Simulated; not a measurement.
A self-consistent single point of K₂BrCl (R-3m, 4 atoms in the cell) with the unnamed code.

Level of theory: LDA (PW92), PAW files made with PBE (plane waves; the unnamed code).

```
K2BrCl
1.0
    2.26558     1.30804     7.41716
   -2.26558     1.30804     7.41716
    0.00000    -2.61607     7.41716
K Br Cl
2 1 1
Direct
  0.74619   0.74619   0.74619
  0.25381   0.25381   0.25381
  0.50000   0.50000   0.50000
  0.00000   0.00000   0.00000
```

Reference input (self-consistent single point, DFT, PBEsol, plane waves, PAW files made with PBE): kpoints.mp_grid.grid = 7 7 7; hamiltonian.xc = pbesol; hamiltonian.pseudopotentials = {kind: paw} (an earlier, softer set of the program's PAW files); scf.occupations.method = fermi_dirac; scf.occupations.width = 0.0037 Ry. This run's input differs from it in these lines:

Unnamed-code input:
```diff
@@ -13,3 +13,3 @@
 hamiltonian:
-  xc: pbesol
+  xc: lda
   pseudopotentials: { paw: { folder: ./paw }, kind: paw }
```

Output, abridged:

```
SCF iter   1: F=—  HF=-6739.512422 eV  |F-HF|=—  |Δ(HF+E_count)|=         —  Δρ=4.22e-2  dr2=3.93e0  ethr=3.10e-3  ⟨swp⟩=8.5  Hψ=5627  notcnv=0
all-band conjugate gradients solve this SCF's bands
preconditioner: auto → Resta (q_TF=auto, 2.155 Å⁻¹)
SCF iter   2: F=—  HF=-6738.043790 eV  |F-HF|=—  |Δ(HF+E_count)|=    1.47e0  Δρ=1.13e-2  dr2=3.77e-1  ethr=3.10e-3  ⟨swp⟩=4.0  Hψ=2368  notcnv=0
   [... lines left out ...]
SCF iter   5: F=—  HF=-6737.868799 eV  |F-HF|=—  |Δ(HF+E_count)|=   1.93e-4  Δρ=2.67e-4  dr2=1.02e-4  ethr=6.55e-6  ⟨swp⟩=2.5  Hψ=1542  notcnv=0
SCF iter   6: F=—  HF=-6737.868884 eV  |F-HF|=—  |Δ(HF+E_count)|=   8.47e-5  Δρ=7.07e-5  dr2=8.71e-6  ethr=3.20e-7  ⟨swp⟩=2.0  Hψ=1165  notcnv=0
SCF iter   7: F=—  HF=-6737.868884 eV  |F-HF|=—  |Δ(HF+E_count)|=   7.60e-8  Δρ=1.14e-5  dr2=1.40e-7  ethr=2.72e-8  ⟨swp⟩=2.0  Hψ=1291  notcnv=0
SCF iter   8: F=-6737.868884 eV  HF=-6737.868884 eV  |F-HF|=2.35e-10  |Δ(HF+E_count)|=   2.08e-7  Δρ=2.59e-6  dr2=8.07e-9  ethr=3.13e-10  ⟨swp⟩=6.9  Hψ=4747  notcnv=0
SCF 1 converged in 8 iterations: F = -6737.868884 eV  dr2 = 8.07e-9
Free energy (F): -6737.868884 eV
Internal energy: -6737.868884 eV  (E = F + TS)
E sigma→0 (E₀):  -6737.868884 eV
Fermi energy:    3.185246 eV
--- Forces (eV/Å), atoms counted from 1 ---
  atom   1  K      0.00000000    -0.00000000    -0.00979618
  atom   2  K      0.00000000     0.00000000     0.00979618
  atom   3  Br     0.00000000    -0.00000000     0.00000000
  atom   4  Cl     0.00000000    -0.00000000     0.00000000
--- Stress (GPa, compression-positive) ---
       -1.592341       0.000000       0.000000
        0.000000      -1.592341       0.000000
        0.000000       0.000000      -1.590703
  P = ⅓ Tr σ = -1.5918 GPa (-15.918 kbar)
  The stress holds the Pulay correction. Without it, at fixed plane waves, as pw.x and ABINIT print it: P = -1.5998 GPa
```

The run converged in 8 iterations. Against the reference run the pressure goes from -0.13 to -1.59 GPa, the largest force stays at 0.010 eV/Å and the gap on the mesh goes from 4.494 to 4.227 eV.

The starting cell comes from a database of computed structures (which also holds hypothetical and non-ambient phases and stackings), without a prior relaxation at this level. Its lattice was rescaled by a random factor within 2.5 % of one. The unnamed code's pressure includes its estimate of the finite-basis (Pulay) stress.
